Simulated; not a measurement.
Base system: a 12-atom supercell of MgF2 in the rutile structure (space group P4_2/mnm, No. 136) at its relaxed geometry.

```
MgF2
1.0
    4.69838     0.00000    -3.09284
    0.00000     4.69838    -3.09284
    0.00000     4.69838     3.09284
Mg F
4 8
Direct
  0.00000   0.00000   0.00000
  0.00000   0.50000   0.50000
  0.50000   0.75000   0.75000
  0.50000   0.25000   0.25000
  0.30358   0.00000   0.30358
  0.30358   0.50000   0.80358
  0.80358   0.44642   0.75000
  0.80358   0.94642   0.25000
  0.19642   0.05358   0.75000
  0.19642   0.55358   0.25000
  0.69642   0.00000   0.69642
  0.69642   0.50000   0.19642
```

Method: PBE (PAW; 420 eV plane waves; spin-orbit coupling left out).

For the base:

```
Quantity    Value
--------  -------
Pressure  0.0 GPa
```

Now apply this change: one Mg atom is replaced by Ba, atoms relaxed at fixed cell, starting from a slightly rattled geometry.

Tabulated Pauling electronegativity and covalent radius: Mg 1.31, 1.41 Å; Ba 0.89, 2.15 Å.

Predict the new largest displacement of a host atom from its site in the perfect cell, pressure and shift of the substituted atom off its lattice site.

The largest displacement of a host atom from its site in the perfect cell is 0.68 Å; the pressure goes from zero to 20.4 GPa; the shift of the substituted atom off its lattice site comes out as 0.18 Å.

In so small a cell the defect repeats every few ångströms: this is an ordered compound, not a dilute defect. Seeded moments were not kept for Ba on a Mg site. The defect cell is spin-polarised and ends with 0.0 μB.
